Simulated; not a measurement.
Given:

```
CELL_PARAMETERS angstrom
      5.42342     0.00000     0.00000
      2.71171     4.69682     0.00000
      2.71171    -1.56561     2.30941
ATOMIC_POSITIONS crystal
  Tl 0.00000 0.00000 0.00000
  Cl 0.00000 0.50000 0.50000
```

No spin polarisation.

All numbers come from PBE (plane waves to 420 eV, PAW, no spin-orbit coupling). k-mesh 9×9×9 (Γ-centred); smearing 0.05 eV (Fermi–Dirac).

Task: Predict the band gap and space group.

Result: 
```json
{
 "band_gap": "2.17 eV",
 "space_group": "R-3m (No. 166)"
}
```

With Tl present, leaving out spin-orbit coupling can change the band edges. The cells carry an imposed strain or load. Whether these cells are dynamically stable was not tested. The cell was made from TlCl in the CsCl type structure (space group Pm-3m, No. 221) by this change: biaxial strain −1.67 %, plane normal [111], relaxed out of plane.

The program is a quantum-chemistry and plane-wave code.
